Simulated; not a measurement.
## ZnS, thickness series

Consider ZnS in the zinc blende structure (space group F-43m, No. 216).

```yaml
crystal:
  lattice:
    - [0.00000, 2.69520, 2.69520]
    - [2.69520, 0.00000, 2.69520]
    - [2.69520, 2.69520, 0.00000]
  atoms:
    - { symbol: S, position: [0.75000, 0.75000, 0.75000] }
    - { symbol: Zn, position: [0.00000, 0.00000, 0.00000] }
```

Cartesian axes are those of the cell as printed.

Free-standing slabs (2 atom(s) a layer) normal to [110] with 15 Å of vacuum; in-plane cell held at bulk.

All numbers come from Kohn–Sham DFT with the r2SCAN functional, run with PAW and 500 eV plane waves, spin-orbit coupling left out, earlier PAW set.

Notes on the quantities. layer's space group: with vacuum; excess energy per area of both faces: slab less bulk energy over the cell's area: twice a surface energy.

```json
[
 {"variant": "base", "band gap": "2.70 eV", "layer's space group": "–", "excess energy per area of both faces": "–"},
 {"variant": "1 layer", "band gap": "2.87 eV", "layer's space group": "Pmm2 (No. 25)", "excess energy per area of both faces": "–"},
 {"variant": "2 layers", "band gap": "3.33 eV", "layer's space group": "Pmn2_1 (No. 31)", "excess energy per area of both faces": "0.88 J/m²"},
 {"variant": "3 layers", "band gap": "2.86 eV", "layer's space group": "Pmm2 (No. 25)", "excess energy per area of both faces": "1.17 J/m²"},
 {"variant": "4 layers", "band gap": "3.00 eV", "layer's space group": "Pmn2_1 (No. 31)", "excess energy per area of both faces": "1.08 J/m²"},
 {"variant": "5 layers", "band gap": "2.94 eV", "layer's space group": "Pmm2 (No. 25)", "excess energy per area of both faces": "1.10 J/m²"},
 {"variant": "6 layers", "band gap": "2.91 eV", "layer's space group": "Pmn2_1 (No. 31)", "excess energy per area of both faces": "1.10 J/m²"},
 {"variant": "7 layers", "band gap": "2.88 eV", "layer's space group": "Pmm2 (No. 25)", "excess energy per area of both faces": "1.10 J/m²"}
]
```

Neither quantity changes smoothly in the thinnest slabs: three layers have a smaller gap and a higher excess energy than both two and four layers.



The excess energy carries the mismatch between the slab's and the bulk's meshes. Stability against distortions was not tested.
